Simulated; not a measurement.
System: interstitial F in cubic BaZrO3 (charge state -1). The step: a concerted move, in which F travels most; the atom moves 1.11 Å along (-0.18, 0.18, 0.00) of the unit cell; the moving atom starts with neighbours 2 Ba at 2.49; O at 2.31, O at 2.51, O at 2.53, O at 2.91; Zr at 2.31, Zr at 2.41 Å and ends with 2 Ba at 2.49; O at 2.31, O at 2.51, O at 2.53, O at 2.91; Zr at 2.31, Zr at 2.41 Å. DFT values are from the program (plane-wave PAW, 420 eV unless said) in a cell of 60 host sites, spin-restricted, static, with no finite-size correction. The charge state is imposed; whether it is stable for some Fermi level was not computed. Sites that were not tried may lie lower. For the PBE band: the check of the saddle point's order was inconclusive, and it lies on a symmetry element of the cell, where a band can be held.

| Level | Forward barrier (eV) | Cost of the band or of the saddle's single point |
|---|---|---|
| PBE, the Γ point alone, band relaxed | 0.14 | very roughly 30 core-minutes |
| PBE, a 2×2×2 k-point mesh shifted by half a step, same geometries | 0.03 | about 2.6 core-minutes (a rough figure) |
| r2SCAN at 500 eV, the Γ point alone, same geometries | (withheld) | roughly 60 core-seconds |

Complete the blanks.


- r2SCAN at 500 eV, the Γ point alone, same geometries, Forward barrier (eV): 0.13

At the Γ point alone and the same geometries, HSE06 less PBE is -0.031 eV for this barrier. The Γ point alone is too coarse for the barrier itself: with PBE, the 2×2×2 mesh lowers it from 0.14 to 0.03 eV. The Γ-point values therefore serve only to compare functionals with each other.

The program is a first-principles code.
